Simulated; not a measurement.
Defect: O-vacancy pair (O on one host C site, one C site vacant) in 3C silicon carbide, neutral cell. The step: direct exchange of O with the vacancy (O-vacancy distance between ideal sites 3.10 Å throughout) (strongly reconstructed ends); the atom moves 3.61 Å along (0.00, 0.58, -0.58) of the unit cell; at the start one Si stands off the lattice site; at the end one Si stands off the lattice site; the moving atom starts with neighbours Si at 1.86, 2 Si at 1.87 Å and ends with Si at 1.86, 2 Si at 1.87 Å. DFT values are from the program (plane-wave PAW, 420 eV unless said) in a cell of 64 host sites, spin-restricted, static, with no finite-size correction. The charge state is imposed; whether it is stable for some Fermi level was not computed. Forms of the defect that were not tried may lie lower. For the PBE band: the saddle point's order was not checked, and it lies on a symmetry element of the cell, where a band can be held.

| Level | Forward barrier (eV) | Cost of the band or of the saddle's single point |
|---|---|---|
| PBE, a 2×2×2 k-point mesh shifted by half a step, band relaxed | 2.07 | around 80 core-minutes (rough) |
| PBE, a 3×3×3 k-point mesh shifted by half a step, same geometries | 2.10 | very roughly 5 core-minutes |
| r2SCAN at 500 eV, a 2×2×2 k-point mesh shifted by half a step, same geometries | (withheld) | around 3.0 core-minutes (rough) |

Complete the blanks.


- r2SCAN at 500 eV, a 2×2×2 k-point mesh shifted by half a step, same geometries, Forward barrier (eV): 2.39

The program is a code for electronic structure.
